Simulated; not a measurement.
AlAs (F-43m), PBEsol, rigid bands run with an electronic-structure code: N_c = 1.64e19 cm⁻³ at 300 K and an electron conductivity mass of 0.327 mₑ.

Task: For 1e17 electrons per cm³ at 300 K, place the Fermi level, estimate the Seebeck coefficient of a parabolic band with constant τ, and give mobility and conductivity for τ = 20 fs.

Result: The level lies k_BT ln(N_c/n) = 0.132 eV below the conduction-band minimum. S ≈ −(k_B/e)[ln(N_c/n) + 5/2] = -655 μV/K, against -655 μV/K from the full bands (mean over directions). μ = eτ/m = 108 cm²/(V·s) and σ = neμ = 1.72 S/cm. τ is assumed, not computed.

Band transport and this doping are assumed; polarons and phonon drag are left out. Spin-orbit coupling is left out.
